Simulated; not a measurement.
Starting geometry of a relaxation of a model of amorphous Si$_{24}$O$_{50}$Ce, as a machine-learned potential (CHGNet) left it. It is a model cell: composition and starting density were chosen by hand, and all elements were melted together.

```yaml
crystal:
  lattice:
    - [10.42157, 0.00000, 0.00000]
    - [0.00000, 10.42157, 0.00000]
    - [0.00000, 0.00000, 10.42157]
  atoms:
    - { symbol: Si, position: [0.24722, 0.11612, 0.93118] }
    - { symbol: Si, position: [0.95707, 0.06658, 0.98684] }
    - { symbol: Si, position: [0.60447, 0.90179, 0.91054] }
    - { symbol: Si, position: [0.07973, 0.17243, 0.51361] }
    - { symbol: Si, position: [0.62265, 0.79794, 0.16530] }
    - { symbol: Si, position: [0.74394, 0.53525, 0.20443] }
    - { symbol: Si, position: [0.70512, 0.15863, 0.85895] }
    - { symbol: Si, position: [0.17962, 0.97202, 0.68599] }
    - { symbol: Si, position: [0.62527, 0.75078, 0.67100] }
    - { symbol: Si, position: [0.02091, 0.48852, 0.23286] }
    - { symbol: Si, position: [0.63393, 0.16665, 0.56750] }
    - { symbol: Si, position: [0.71485, 0.33809, 0.38112] }
    - { symbol: Si, position: [0.38355, 0.82529, 0.51030] }
    - { symbol: Si, position: [0.34431, 0.40828, 0.89808] }
    - { symbol: Si, position: [0.61019, 0.97123, 0.36535] }
    - { symbol: Si, position: [0.81796, 0.64353, 0.66738] }
    - { symbol: Si, position: [0.36970, 0.86565, 0.04240] }
    - { symbol: Si, position: [0.50164, 0.20511, 0.23747] }
    - { symbol: Si, position: [0.58833, 0.36207, 0.01629] }
    - { symbol: Si, position: [0.00686, 0.79534, 0.85950] }
    - { symbol: Si, position: [0.95302, 0.20249, 0.24999] }
    - { symbol: Si, position: [0.36333, 0.24716, 0.45703] }
    - { symbol: Si, position: [0.01480, 0.45948, 0.54027] }
    - { symbol: Si, position: [0.17724, 0.62444, 0.02940] }
    - { symbol: O, position: [0.09577, 0.13032, 0.96150] }
    - { symbol: O, position: [0.51169, 0.24745, 0.09047] }
    - { symbol: O, position: [0.61809, 0.05442, 0.93723] }
    - { symbol: O, position: [0.31711, 0.70265, 0.44471] }
    - { symbol: O, position: [0.37050, 0.42159, 0.74531] }
    - { symbol: O, position: [0.36164, 0.19594, 0.30695] }
    - { symbol: O, position: [0.90509, 0.72591, 0.76534] }
    - { symbol: O, position: [0.13705, 0.52051, 0.61450] }
    - { symbol: O, position: [0.11969, 0.85146, 0.76607] }
    - { symbol: O, position: [0.27106, 0.74699, 0.05130] }
    - { symbol: O, position: [0.47162, 0.84325, 0.16038] }
    - { symbol: O, position: [0.66130, 0.30356, 0.89210] }
    - { symbol: O, position: [0.88657, 0.52140, 0.60498] }
    - { symbol: O, position: [0.63814, 0.64609, 0.18801] }
    - { symbol: O, position: [0.26177, 0.06146, 0.78499] }
    - { symbol: O, position: [0.36583, 0.40309, 0.45654] }
    - { symbol: O, position: [0.68518, 0.83015, 0.02477] }
    - { symbol: O, position: [0.92713, 0.09517, 0.13864] }
    - { symbol: O, position: [0.85550, 0.13888, 0.89329] }
    - { symbol: O, position: [0.67500, 0.61330, 0.73778] }
    - { symbol: O, position: [0.23362, 0.51004, 0.94029] }
    - { symbol: O, position: [0.57403, 0.31479, 0.32096] }
    - { symbol: O, position: [0.45507, 0.85336, 0.91098] }
    - { symbol: O, position: [0.14238, 0.56151, 0.16832] }
    - { symbol: O, position: [0.47961, 0.18472, 0.54417] }
    - { symbol: O, position: [0.30505, 0.00993, 0.03542] }
    - { symbol: O, position: [0.47984, 0.91163, 0.42686] }
    - { symbol: O, position: [0.03636, 0.13765, 0.36653] }
    - { symbol: O, position: [0.95429, 0.91386, 0.94908] }
    - { symbol: O, position: [0.67564, 0.13278, 0.71018] }
    - { symbol: O, position: [0.69976, 0.42413, 0.10459] }
    - { symbol: O, position: [0.74501, 0.74656, 0.56508] }
    - { symbol: O, position: [0.01985, 0.33472, 0.19435] }
    - { symbol: O, position: [0.65294, 0.86978, 0.76692] }
    - { symbol: O, position: [0.28143, 0.91703, 0.58216] }
    - { symbol: O, position: [0.57436, 0.06976, 0.25024] }
    - { symbol: O, position: [0.30643, 0.26035, 0.93637] }
    - { symbol: O, position: [0.05347, 0.68202, 0.95493] }
    - { symbol: O, position: [0.06257, 0.05095, 0.61319] }
    - { symbol: O, position: [0.70779, 0.30105, 0.53188] }
    - { symbol: O, position: [0.68620, 0.04745, 0.47838] }
    - { symbol: O, position: [0.47472, 0.45867, 0.97211] }
    - { symbol: O, position: [0.47639, 0.74894, 0.62296] }
    - { symbol: O, position: [0.23226, 0.19885, 0.52198] }
    - { symbol: O, position: [0.74251, 0.48848, 0.35508] }
    - { symbol: O, position: [0.69372, 0.86390, 0.28888] }
    - { symbol: O, position: [0.00453, 0.30307, 0.55856] }
    - { symbol: O, position: [0.81492, 0.24449, 0.30788] }
    - { symbol: O, position: [0.89463, 0.56590, 0.17712] }
    - { symbol: O, position: [0.02732, 0.49833, 0.38863] }
    - { symbol: Ce, position: [0.33453, 0.54580, 0.58941] }
```

Level of theory: PBE, scalar-relativistic without spin-orbit coupling (plane waves to 420 eV, PAW). Sampling: the zone centre alone; Fermi-Dirac width 0.01 eV; collinear spin, started from moments on atoms; no Hubbard U, moments started parallel, and no other order was tried (the moments died out). The cell may change its shape at fixed volume.

Bonds are counted up to Si-Si 2.60 Å, Si-O 1.90 Å, Si-Ce 3.47 Å, O-O 1.58 Å, O-Ce 2.97 Å, Ce-Ce 4.49 Å. Two cations that share two anions don't count as bonded, nor two that share one unless they lie closer than Si-Si 2.38 Å, Si-Ce 3.37 Å, Ce-Ce 4.37 Å.

Task: What does the relaxation do?

Result: The energy falls by 10 meV/atom in 16 steps, and the largest force component goes from 0.52 to 0.019 eV/Å. Self-consistency was reached. Stress components of up to 2.3 GPa stay. Mean coordination at one set of cut-offs (metal atoms count anions alone where O, N, F or Cl are present): Si 4.00 to 4.04, O 2.02 to 2.04, Ce 5.00 to 6.00. The rise for Si is a Si-Ce contact that falls within the cut-off, not a fifth oxygen: Si keeps four oxygen neighbours on average.

Task: Which 12 atoms move most, and how (Å, apart from the cell's own change and a common shift)?

Result: 
| atom | dx | dy | dz |
|---|---|---|---|
| O68 | 0.17 | 0.66 | -0.18 |
| O69 | 0.43 | -0.43 | -0.20 |
| O31 | 0.18 | 0.32 | -0.51 |
| O28 | -0.42 | 0.17 | 0.42 |
| O59 | 0.40 | 0.15 | 0.45 |
| O40 | 0.55 | 0.26 | -0.05 |
| O63 | 0.49 | 0.28 | -0.09 |
| O72 | 0.19 | -0.54 | -0.02 |
| Si12 | 0.29 | -0.42 | -0.10 |
| O37 | -0.04 | 0.25 | -0.43 |
| O34 | -0.38 | 0.31 | 0.03 |
| O60 | -0.37 | -0.29 | 0.10 |
